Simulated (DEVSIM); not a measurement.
Device: InP p-n junction from an implanted or diffused profile, at 250 K.

| layer (left to right) | material | thickness (μm) | Nd (cm⁻³) | τn (s) | τp (s) |
|---|---|---|---|---|---|
| 1 | InP | 160 | 2.9e16 | 3.3e-9 | 3.3e-9 |

Added acceptor profile: 9.9e17 cm⁻³ × exp(−(x − 0.045 μm)²/(2·(0.12 μm)²)). Left contact: ohmic. Right contact: ohmic. Voltage is applied to the left contact. Recombination: SRH at mid-gap, Auger. Mobility is μmin + (μ − μmin)/(1 + (N/Nref)^α).

Constants are typed, rounded textbook-type inputs, not results; the design itself was drawn at random and stands for no fabricated device. Values at 300 K; Nc and Nv go as T^1.5, mobilities as T to minus their exponent, the gap by Varshni's rule with the affinity fixed.

| parameter | InP |
|---|---|
| gap (eV) | 1.344 |
| affinity (eV) | 4.38 |
| permittivity | 12.5 |
| Nc (cm⁻³) | 5.7e17 |
| Nv (cm⁻³) | 1.1e19 |
| μn (cm²/Vs) | 5200 |
| μp (cm²/Vs) | 170 |
| μn,min | 400 |
| μp,min | 10 |
| Nref,n | 3e17 |
| Nref,p | 4.9e17 |
| αn | 0.47 |
| αp | 0.62 |
| T exponent of μn | 2 |
| T exponent of μp | 2 |
| Cn (cm⁶/s) | 9e-31 |
| Cp (cm⁶/s) | 9e-31 |
| Varshni α (eV/K) | 0.000363 |
| Varshni β (K) | 162 |

DEVSIM, 1D drift-diffusion, Boltzmann statistics, complete ionisation; no tunnelling, impact ionisation, image-force lowering or self-heating.

Base results: dark forward voltage at 100 A/cm² (V) 1.198; dark forward voltage at 1 A/cm² (V) 1.036; potential step across the device at zero bias (V) 1.253.

Question: What follows from this one change: temperature 250 → 350 K?

Answer: dark forward voltage at 100 A/cm² 1.198 → 1.111 V; dark forward voltage at 1 A/cm² 1.036 → 0.851 V; potential step across the device at zero bias 1.253 → 1.148 V.

Question: What follows from this one change: straggle of the profile 0.12 → 0.24 μm?

Answer: dark forward voltage at 100 A/cm² 1.198 → 1.207 V; dark forward voltage at 1 A/cm² 1.036 → 1.042 V; potential step across the device at zero bias little changed (1.254 V).

Question: What follows from this one change: peak of the profile 9.9e+17 → 2e+18 cm^-3?

Answer: dark forward voltage at 100 A/cm² 1.198 → 1.214 V; dark forward voltage at 1 A/cm² 1.036 → 1.048 V; potential step across the device at zero bias 1.253 → 1.269 V.

Question: What follows from this one change: thickness of layer 1 160 → 96 μm?

Answer: dark forward voltage at 100 A/cm² 1.198 → 1.177 V; dark forward voltage at 1 A/cm² little changed (1.036 V); potential step across the device at zero bias little changed (1.253 V).

Question: What follows from this one change: minority lifetime in layer 1 3.3e-09 → 9.9e-10 s?

Answer: dark forward voltage at 100 A/cm² little changed (1.196 V); dark forward voltage at 1 A/cm² 1.036 → 1.030 V; potential step across the device at zero bias little changed (1.253 V).

Question: What follows from this one change: constant mobility in place of the doping-dependent one?

Answer: dark forward voltage at 100 A/cm² 1.198 → 1.171 V; dark forward voltage at 1 A/cm² 1.036 → 1.022 V; potential step across the device at zero bias little changed (1.253 V).
